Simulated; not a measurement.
Defect: O vacancy in orthorhombic SrSnO3, charge state +2. Level of theory: PBE, PAW (plane waves to 420 eV).

80-site cell at the relaxed PBE lattice, one k-point at (0.250, 0.250, 0.250), smearing 0.01 eV, spin-restricted, no finite-size correction. Energies are static. The charge state is imposed; whether it is stable for some Fermi level was not computed. Forms of the defect that were not tried may lie lower.

Barriers: single points on a 2×2×2 k-point mesh shifted by half a step at the bands' geometries.

Relaxed starting cell (atoms counted from 1):

```
CELL_PARAMETERS angstrom
     11.62055     0.00000     0.00000
      0.00000     8.17892     0.00000
      0.00000     0.00000    11.55157
ATOMIC_POSITIONS crystal
  Sr 0.49434 0.76031 0.99455
  Sr 0.48465 0.75337 0.50345
  Sr 0.98113 0.75193 0.00503
  Sr 0.98362 0.75182 0.50240
  Sr 0.23138 0.75990 0.25120
  Sr 0.23457 0.75296 0.74445
  Sr 0.73783 0.75592 0.24562
  Sr 0.73362 0.75179 0.74757
  Sr 0.26058 0.24160 0.25822
  Sr 0.26426 0.24309 0.74666
  Sr 0.77260 0.24542 0.25477
  Sr 0.76544 0.24863 0.75287
  Sr 0.01467 0.24921 0.49845
  Sr 0.01173 0.24322 0.99535
  Sr 0.51550 0.24748 0.50089
  Sr 0.51780 0.24903 0.99297
  Sn 0.00137 0.50075 0.25103
  Sn 0.99726 0.50077 0.74777
  Sn 0.51398 0.49412 0.25911
  Sn 0.49994 0.50045 0.74918
  Sn 0.00020 0.00055 0.24933
  Sn 0.99952 0.99818 0.74986
  Sn 0.49823 0.00266 0.24857
  Sn 0.49984 0.00102 0.74912
  Sn 0.25132 0.00223 0.00069
  Sn 0.25028 0.99902 0.50034
  Sn 0.74959 0.00207 0.00017
  Sn 0.74987 0.99952 0.49988
  Sn 0.24060 0.49805 0.98507
  Sn 0.24870 0.50097 0.49959
  Sn 0.74995 0.49948 0.99984
  Sn 0.75228 0.49973 0.50211
  O  0.26111 0.74973 0.46532
  O  0.27066 0.74486 0.97141
  O  0.75563 0.74972 0.46164
  O  0.75238 0.75020 0.96699
  O  0.00783 0.75064 0.28430
  O  0.01261 0.74923 0.78886
  O  0.49436 0.74273 0.27801
  O  0.50919 0.75034 0.78147
  O  0.48053 0.25890 0.20719
  O  0.48819 0.25103 0.71671
  O  0.99555 0.25154 0.21274
  O  0.98853 0.24863 0.71423
  O  0.24397 0.25870 0.04054
  O  0.24138 0.24999 0.53138
  O  0.74238 0.25158 0.03772
  O  0.74237 0.24879 0.53665
  O  0.35586 0.53566 0.64363
  O  0.85896 0.54042 0.14239
  O  0.85464 0.54132 0.64534
  O  0.35480 0.96547 0.14501
  O  0.35692 0.96462 0.64324
  O  0.85818 0.96429 0.14182
  O  0.85799 0.95732 0.64184
  O  0.10802 0.96405 0.10581
  O  0.10866 0.96247 0.60804
  O  0.60674 0.96684 0.10838
  O  0.60595 0.96610 0.60565
  O  0.38947 0.45969 0.38394
  O  0.39544 0.46690 0.90153
  O  0.89546 0.46225 0.39494
  O  0.89459 0.46447 0.89505
  O  0.14343 0.02893 0.35621
  O  0.14377 0.03743 0.85874
  O  0.64085 0.03628 0.35442
  O  0.64139 0.03689 0.85791
  O  0.39365 0.03748 0.39273
  O  0.39297 0.03579 0.89388
  O  0.89195 0.03901 0.39106
  O  0.89177 0.03407 0.89300
  O  0.12157 0.54853 0.11234
  O  0.10463 0.53761 0.60433
  O  0.59895 0.53784 0.10545
  O  0.60459 0.53437 0.60314
  O  0.14520 0.46504 0.35463
  O  0.14142 0.45517 0.84814
  O  0.65118 0.45467 0.35737
  O  0.64267 0.46218 0.85637
```
Cell charge +2.

End state 1 differs by these moves (Å; atoms that move under 0.08 Å are left out):

```
atom  element     Δx     Δy     Δz
----  -------  -----  -----  -----
1          Sr  -0.06  -0.01   0.16
2          Sr   0.01   0.03  -0.08
9          Sr   0.05   0.04  -0.05
10         Sr  -0.10  -0.02  -0.02
11         Sr  -0.07   0.03  -0.03
16         Sr   0.01  -0.07   0.10
19         Sn  -0.15   0.04  -0.11
20         Sn   0.11   0.02  -0.16
29         Sn  -0.06   0.07   0.28
34          O  -0.02  -0.03  -0.16
39          O   0.16   0.06   0.04
40          O  -0.04  -0.07   0.11
41          O   0.09  -0.07   0.09
42          O  -0.11   0.04   0.05
44          O   0.10   0.01   0.03
45          O   0.13  -0.01  -0.14
49          O  -0.02  -0.02   0.09
60          O   0.05   0.04   0.11
61          O  -0.41   0.60   2.69
72          O  -0.27  -0.02  -0.06
75          O   0.04   0.09  -0.06
77          O   0.11   0.06   0.08
78          O  -0.07   0.07  -0.03
79          O  -0.17  -0.08   0.07
```

Problem. What forward and backward barriers to end state 1 does PBE, PAW give?

Solution. forward 0.65 eV, backward 0.65 eV; at the saddle point atom 61 has neighbours Sn at 1.95; Sr at 2.41, Sr at 2.42 Å. The program found a first-order saddle point.

End state 2 differs by these moves (Å; atoms that move under 0.08 Å are left out):

```
atom  element     Δx     Δy     Δz
----  -------  -----  -----  -----
1          Sr  -0.15   0.00   0.05
3          Sr   0.08   0.03  -0.01
5          Sr   0.00  -0.06  -0.08
7          Sr   0.08   0.04   0.11
14         Sr   0.13   0.02  -0.01
16         Sr  -0.08  -0.06  -0.02
19         Sn  -0.27   0.03   0.06
29         Sn   0.13   0.02   0.16
31         Sn   0.17  -0.04  -0.11
34          O  -0.15   0.05  -0.07
35          O   0.04   0.01   0.08
36          O  -0.09  -0.06   0.05
39          O   0.31   0.02   0.00
41          O   0.16   0.00   0.02
47          O  -0.13   0.06   0.06
50          O  -0.11  -0.02   0.02
55          O  -0.02   0.07   0.03
60          O   0.03  -0.04   0.20
63          O   0.08  -0.08  -0.03
72          O  -0.14  -0.06  -0.06
74          O  -2.64   0.09   0.37
77          O   0.05   0.06   0.08
78          O  -0.06   0.10  -0.11
79          O  -0.03  -0.02   0.11
```

Problem. Give the forward and backward barriers to end state 2 at the level PBE, PAW.

Solution. forward 0.67 eV, backward 0.67 eV; at the saddle point atom 74 has neighbours Sn at 1.95; Sr at 2.36, Sr at 2.48 Å. The program found a first-order saddle point.
